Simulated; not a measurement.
**Cu3N: x(Zn) = 0.667, 8 atoms, P4/mmm**

Start from Cu3N (space group Pm-3m, No. 221; a = 3.8269 Å).

The other end (x = 1) is Zn₃N (space group Pm-3m, No. 221; a hypothetical phase, not in the database extracts checked): 17.77 Å³/atom, gap zero; this end may not be an ambient phase.

Perturbation: a fraction x = 0.667 of the Cu sites is given to Zn, ordered in a cell of 8 atoms (starting symmetry P4/mmm) and fully relaxed.

Calculations: PBE (plane waves to 420 eV, PAW, scalar-relativistic without spin-orbit coupling). Γ-centred 12×12×6 mesh, Fermi–Dirac width 0.05 eV, for the changed cell.

The volume per atom grows by 2.61 Å³ to 16.62 Å³ and the density shrinks by 0.86 g/cm³, from 6.06 g/cm³ to 5.20 g/cm³. The shortest interatomic distance increases by 0.055 Å (1.913 Å → 1.968 Å) and the band gap goes from 0.22 eV to zero. The mixing energy comes out as +0.05 eV/atom (to 0.01 eV only: unlike meshes or grids) (against an end that may be hypothetical) and the deviation of the volume from the linear (Vegard-type) interpolation is +0.6 %. The mean first-shell distances is Cu–N 1.968 Å (end compound 1.913 Å), Zn–N 2.057 Å (end compound 2.071 Å).

These are small ordered cells, not random alloys; other orderings at the same x differ. Stability against distortions was not tested. All final runs are without spin polarisation. An odd electron count without spin: Zn3N. Zn2CuN and Zn3N have a high density of states at the Fermi level and may be magnetic at this level. The zero or small gap of Cu3N can change with the level of theory.

The program is a code for electronic structure.
